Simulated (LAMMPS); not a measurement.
An MD run on a symmetric tilt boundary about [1-10] in CdTe (zinc blende), boundary plane (332).

Model: classical MD, pair style sw, file CdTe.sw, run in LAMMPS.

Σ11, energy 0.32 J/m² at 0 K; heated in steps, 60 ps sampled at each, free outer surfaces; steps at which the grains lost their order are left out.

```csv
T (K),disordered width (Å),disordered share in the grains
675,2.2,0.00
945,2.8,0.01
1080,3.3,0.03
1215,…,0.07
1310,…,0.11
```

**Question.** Some entries are withheld; supply them.

**Answer.** 
- 1310, disordered width (Å): 4.5
- 1215, disordered width (Å): 4.4
